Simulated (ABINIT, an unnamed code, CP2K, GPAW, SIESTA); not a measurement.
# Code comparison for CsPbBr₃ (Pm-3m, 5 atoms in the cell)

Band-structure calculation.

```
CsPbBr3
1.0
    5.87000     0.00000     0.00000
    0.00000     5.87000     0.00000
    0.00000     0.00000     5.87000
Cs Pb Br
1 1 3
Direct
  0.00000   0.00000   0.00000
  0.50000   0.50000   0.50000
  0.50000   0.00000   0.50000
  0.00000   0.50000   0.50000
  0.50000   0.50000   0.00000
```

Shared settings, as the unnamed code writes them: kpoints.mp_grid.grid = 3 3 3; scf.occupations.method = fermi_dirac; scf.occupations.width = 0.01 eV. Potentials and cutoffs stand in the table.

```
code                                                                                                                      model  gap along the path (eV)  smallest direct gap (eV)       cutoff
------  -----------------------------------------------------------------------------------------------------------------------  -----------------------  ------------------------  -----------
unnamed                                                                                                  PBE, default PAW files                     1.55                      1.55       420 eV
GPAW                                                                               PBE, GPAW PAW datasets PBE (gpaw-data 1.0.1)                     1.49                      1.49       550 eV
SIESTA  GGA PBE, numerical atomic orbitals DZP, PseudoDojo PBE standard norm-conserving potentials (rewritten from UPF to PSML)                     1.55                      1.55  grid 350 Ry
ABINIT                                                                                              PBE, PAW (JTH v2.0 PBE PAW)                     1.55                      1.55        21 Ha
CP2K                                                    PBE, GPW, DZVP-MOLOPT-SR-GTH basis, GTH-PBE potentials (GTH_POTENTIALS)                     1.69                      1.69  grid 500 Ry
```

On the unnamed code's run: spin-orbit coupling is off.

The spread over the programs that give each value: gap along the path within 0.20 eV; smallest direct gap within 0.20 eV.

SIESTA and CP2K use small atom-centred bases, whose incompleteness enters pressures, forces and empty levels differently from a plane-wave cutoff.

The starting cell has typed, rounded lattice constants, without a prior relaxation at this level.

Left out of this page: Quantum ESPRESSO, Elk and FLEUR (not drawn, or without a comparable value).

Keys are those of the unnamed code.
